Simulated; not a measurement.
Terminations of the (110) surface of germanium, measured from the surface 'H on every dangling bond'. Atoms come from or go to: C: graphite, Cl: ½ Cl2(g), Ga: alpha gallium, Ge: germanium, H: ½ H2(g), Si: silicon, Sn: beta tin. ΔE is the energy of forming the row's surface from that one (negative: more stable at these reservoirs); the vacuum level's shift is aligned on the shared bottom. No zero-point or thermal terms. These are constructed structures in small cells; real faces may alloy, dewet or reconstruct in larger ones, and not all known structures of the face are among them. Slabs of about 16 Å with all that they carry, Fermi-Dirac smearing of 0.025 eV. Bottom of the slabs: built like the top, H on every dangling bond, free. Relaxed from the named starts with such symmetry as they have, on meshes of like density; energies extrapolated to zero smearing; no spin-orbit coupling, no U. Spin-polarised runs, if any, are marked in brackets, and their order is one that fits the cell; the others ran without spin. Where a second, spin-polarised start was run, the lower counts. A dash marks a value that is undefined for that row (no clear gap, or no work function of a gapped slab) or was not read reliably on its mesh.

Calculation: PBE (plane waves to 420 eV, PAW).

```json
[
 {"surface": "Si on all atoms bonded under the surface atoms, no caps (top atoms held level by symmetry; free to buckle, the surface may end lower)", "atoms added per 1x1": "-2 Ge, -2 H, +2 Si", "ΔE per 1x1 (eV)": "1.52", "shift of the vacuum level (eV)": "0.41", "work function (eV)": "4.67"},
 {"surface": "Ga on one of 2 atoms of the third shell, Cl on every dangling bond (like top atoms buckled by 0.4 Å) [spin start, no net moment]", "atoms added per 1x1": "+2 Cl, +1 Ga, -1 Ge, -2 H", "ΔE per 1x1 (eV)": "-2.22", "shift of the vacuum level (eV)": "1.78", "work function (eV)": "6.44"},
 {"surface": "Si on the surface atoms and those under them, H on every dangling bond", "atoms added per 1x1": "-4 Ge, +4 Si", "ΔE per 1x1 (eV)": "___", "shift of the vacuum level (eV)": "0.01", "work function (eV)": "–"},
 {"surface": "H on 1 of 2 dangling bonds, none on a one-bond Ge at depth 0.0 Å [spin, 0.6 μB a cell]", "atoms added per 1x1": "-1 H", "ΔE per 1x1 (eV)": "___", "shift of the vacuum level (eV)": "0.28", "work function (eV)": "4.59"},
 {"surface": "Sn on one of 2 atoms under the surface, H on every dangling bond", "atoms added per 1x1": "-1 Ge, +1 Sn", "ΔE per 1x1 (eV)": "___", "shift of the vacuum level (eV)": "-0.05", "work function (eV)": "–"},
 {"surface": "C on one of 2 atoms under the surface, H on every dangling bond (like top atoms buckled by 0.4 Å)", "atoms added per 1x1": "+1 C, -1 Ge", "ΔE per 1x1 (eV)": "2.55", "shift of the vacuum level (eV)": "0.23", "work function (eV)": "–"},
 {"surface": "Sn on one of 2 atoms of the third shell, no caps (like top atoms buckled by 0.8 Å)", "atoms added per 1x1": "-1 Ge, -2 H, +1 Sn", "ΔE per 1x1 (eV)": "1.08", "shift of the vacuum level (eV)": "0.18", "work function (eV)": "–"},
 {"surface": "Cl on 1 of 2 dangling bonds, none on a one-bond Ge at depth 0.0 Å [spin, 0.4 μB a cell]", "atoms added per 1x1": "+1 Cl, -2 H", "ΔE per 1x1 (eV)": "-0.82", "shift of the vacuum level (eV)": "1.32", "work function (eV)": "5.63"},
 {"surface": "C on one of 2 atoms under the surface, no caps (1 C–Ge, 1 Ge–Ge bonds formed; like top atoms buckled by 0.9 Å)", "atoms added per 1x1": "+1 C, -1 Ge, -2 H", "ΔE per 1x1 (eV)": "3.39", "shift of the vacuum level (eV)": "0.50", "work function (eV)": "–"}
]
```

**Question.** Fill in the missing entries.

**Answer.** 
- Si on the surface atoms and those under them, H on every dangling bond, ΔE per 1x1 (eV): -0.11
- H on 1 of 2 dangling bonds, none on a one-bond Ge at depth 0.0 Å [spin, 0.6 μB a cell], ΔE per 1x1 (eV): 0.71
- Sn on one of 2 atoms under the surface, H on every dangling bond, ΔE per 1x1 (eV): 0.21
